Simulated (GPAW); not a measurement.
A short convergence ladder for CaI₂ (P3m1, 3 atoms in the cell)

```
CELL_PARAMETERS angstrom
      4.55161     0.00000     0.00000
     -2.27581     3.94181     0.00000
      0.00000     0.00000     7.24588
ATOMIC_POSITIONS crystal
  Ca 0.00000 0.00000 0.00690
  I  0.33333 0.66667 0.24430
  I  0.66667 0.33333 0.75570
```

Base method: PBEsol, GPAW PAW datasets PBEsol (made by gpaw-setup) (plane waves; GPAW).

Base settings: mode = pw; ecut = 550 eV; xc = PBEsol; kpts = 2 2 2; mesh shift (steps) = 0 0 0; occupations.name = fixed-uniform; nbands = -8; convergence.bands = -6; symmetry.symmorphic = false; symmetry.tolerance = 0.0005.

Core times come from one kind of shared machine, to one figure; runs under 30 s give none.

**The relaxed cell against the cutoff**

On CaI₂ (P-3m1, 3 atoms in the cell): atoms on their sites.

In this ladder: occupations.name = fermi-dirac; occupations.width = 0 eV; convergence.density = 1e-05 e/electron; optimizer = LBFGS; fmax = 0.02 eV/Å.

The mesh stays at the base's, so the ladder's end is converged at best in this setting alone.

Only quantities that move along the ladder and can be compared are tabulated; the gap is left out on so coarse a mesh.

```tsv
ecut	relaxed volume (Å³/atom)	relaxation steps	core time / last (rough)
275 eV	38.323	11	0.1
330 eV	39.502	14	0.2
385 eV	41.150	12	0.3
470 eV	42.187	15	0.3
550 eV	42.341	14	0.4
660 eV	42.396	14	0.5
825 eV	42.405	15	0.7
1100 eV	42.454	15	1
```

State of the relaxed volume at the end of the ladder: it grows by 0.057 Å³/atom over the last two steps, but unevenly. In a soft layered crystal, changes this small can come from where the relaxation stopped (fmax = 0.02 eV/Å) as well as from the cutoff, so they show neither a drift with the cutoff nor convergence to that level.

At the lowest cutoff the cell relaxes to a volume 9.7 % smaller than at the highest.

On the base run: the starting cell comes from a database of computed structures (which also holds hypothetical and non-ambient phases and stackings), without a prior relaxation at this level. Its lattice was rescaled by up to half a per cent. One atom was moved a little off its site on purpose.
